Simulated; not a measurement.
Run on B6Pb (Pm-3m, 7 atoms in the cell): zone-centre phonon calculation.

Level of theory: LDA (PW92), PAW files made with PBE (plane waves).

```
CELL_PARAMETERS angstrom
      4.15257     0.00000     0.00000
      0.00000     4.15257     0.00000
      0.00000     0.00000     4.15257
ATOMIC_POSITIONS crystal
  B  0.20300 0.50000 0.50000
  B  0.79700 0.50000 0.50000
  B  0.50000 0.20300 0.50000
  B  0.50000 0.79700 0.50000
  B  0.50000 0.50000 0.20300
  B  0.50000 0.50000 0.79700
  Pb 0.00000 0.00000 0.00000
```

Reference input (self-consistent single point, DFT, LDA (PW92), plane waves, PAW files made with PBE): kpoints.mp_grid.grid = 4 4 4; hamiltonian.xc = lda; hamiltonian.pseudopotentials = {kind: paw} (the program's default PAW files); scf.occupations.method = fixed. This run's input differs from it in these lines:

```diff
@@ -25,6 +25,6 @@
     method: fixed
-output:
-  forces: true
-  eigenvalues: true
-  stress: true
+phonons:
+  method: dfpt
+  dielectric: true
+  rigid_motions: translations
```

Output (repeated stretches shortened):

```
SCF iter   1: F=—  HF=-12510.372933 eV  |F-HF|=—  |Δ(HF+E_count)|=         —  Δρ=1.07e-1  dr2=2.18e1  ethr=3.10e-3  ⟨swp⟩=4.9  Hψ=2961  notcnv=0  defer=136
all-band conjugate gradients solve this SCF's bands
preconditioner: auto → Resta (q_TF=auto, 2.386 Å⁻¹)
SCF iter   2: F=—  HF=-12503.883965 eV  |F-HF|=—  |Δ(HF+E_count)|=    6.49e0  Δρ=5.24e-2  dr2=5.65e0  ethr=3.10e-3  ⟨swp⟩=3.3  Hψ=1709  notcnv=0  defer=121
   [... lines left out ...]
SCF iter   7: F=—  HF=-12501.668453 eV  |F-HF|=—  |Δ(HF+E_count)|=   2.56e-6  Δρ=1.26e-5  dr2=8.19e-8  ethr=2.64e-8  ⟨swp⟩=2.0  Hψ=868  notcnv=0  defer=102
SCF iter   8: F=—  HF=-12501.668452 eV  |F-HF|=—  |Δ(HF+E_count)|=   1.62e-6  Δρ=1.86e-6  dr2=2.86e-9  ethr=2.56e-10  ⟨swp⟩=2.0  Hψ=1046  notcnv=0  defer=87
SCF iter   9: F=—  HF=-12501.668452 eV  |F-HF|=—  |Δ(HF+E_count)|=  2.24e-10  Δρ=3.01e-7  dr2=1.00e-10  ethr=8.94e-12  ⟨swp⟩=2.2  Hψ=1032  notcnv=0  defer=87
SCF iter  10: F=-12501.668452 eV  HF=-12501.668452 eV  |F-HF|=5.46e-12  |Δ(HF+E_count)|=  1.09e-11  Δρ=5.48e-8  dr2=1.35e-12  ethr=1.00e-12  ⟨swp⟩=14.6  Hψ=5160  notcnv=0
SCF 1 converged in 10 iterations: F = -12501.668452 eV  dr2 = 1.35e-12
DFPT response loops at Γ: preconditioner auto → Resta (q_TF=auto, 2.386 Å⁻¹)  ε∞=8.1 (no band partly filled) …
── the response to a field inside a basis, on 10×10×10 k-points: an SCF that follows is theirs, and a resumed run solves both again ──
Crystal: 7 atoms, lattice volume = 71.606 Å³
Bands: 17, of which v1, the nominal top of the filled ones, is band 16 counted from 1 (15 counted from 0)
k-points: 35 of 1000
Initial density: handed on by an earlier stage of this run
Initial wavefunctions: pseudopotential atomic-orbital guess (no wavefunctions were taken with the density)
Eigensolver: Dense (35 Hₖ)
   [... lines left out ...]
WARN: field response: ε∞ stands inside a basis, on 10×10×10 points …
Free energy (F): -12501.668452 eV
Fermi energy:    9.750954 eV
   [... lines left out ...]
         56.47      2            20.7919
        170.25      1            10.3772
        473.93      3             0.0000
   [... 6 lines left out ...]
  optical modes at Γ + LO–TO along q̂ = [0.0000, 0.0000, 1.0000]:
      ω (cm⁻¹)  modes    IR ((D/Å)²/amu)
         56.47      2            20.7919
        170.25      1            10.3772
        473.93      3             0.0000
   [... 6 lines left out ...]
```

The run's two SCFs took 14 iterations in all. 

Summary of the result:
```
Property                                                                                                                                                                             Result
----------------------------------------------------------------------------------------  -------------------------------------------------------------------------------------------------
Free energy E − TS (on the zero of these files)                                                                                                                              -12501.6685 eV
Top of the valence band (on the code's own zero)                                                                                                                                    9.75 eV
Gap on the k-point mesh                                                                                                                                                             0.92 eV
Zone-centre frequencies (cm⁻¹; negative means imaginary)                                  0, 0, 0, 56, 56, 56, 474, 474, 474, 581, 581, 581, 782, 782, 782, 848, 848, 848, 1122, 1122, 1257
ε∞ from the response on 10×10×10 k-points (xx, yy, zz)                                                                                                                     12.0, 12.0, 12.0
Born charges on 10×10×10 k-points (mean of the diagonal, e)                                                                   B -0.79, B -0.79, B -0.79, B -0.79, B -0.79, B -0.79, Pb 4.73
```

The starting cell comes from a database of computed structures (which also holds hypothetical and non-ambient phases and stackings), without a prior relaxation at this level. Its lattice was rescaled by a random factor within 2.5 % of one. Spin-orbit coupling is off. The frequencies listed for the zone centre hold no LO-TO term.

Cost on one core of a shared machine: roughly 70 s.

Keys are those of the program.
